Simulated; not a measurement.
Consider GeI₂ in the CdI2 type structure (space group P-3m1, No. 164; a = 4.2143 Å, c = 6.8444 Å; a model cell). Axes: x lies along a and z along c of the hexagonal cell.

Computed with PBE-D3(BJ) (PAW, no spin-orbit coupling).

It is then changed as follows: every lattice vector is shortened by 1.12 %; the atoms relax in the strained cell.

Problem. Predict the stress tensor and what it implies for the stiffness.

Solution. Stress of the strained cell less that of the base (GPa, compression positive):
```
   0.75    0.00    0.00
   0.00    0.75    0.00
   0.00    0.00    0.49
```

Then B = −ΔP/(ΔV/V₀) with ΔV/V₀ = -0.0332 gives secant stiffness values (nonlinear terms included at this strain): B (at held cell shape, above the free-shape value) ≈ 20 GPa.

No phonon test of stability was made.
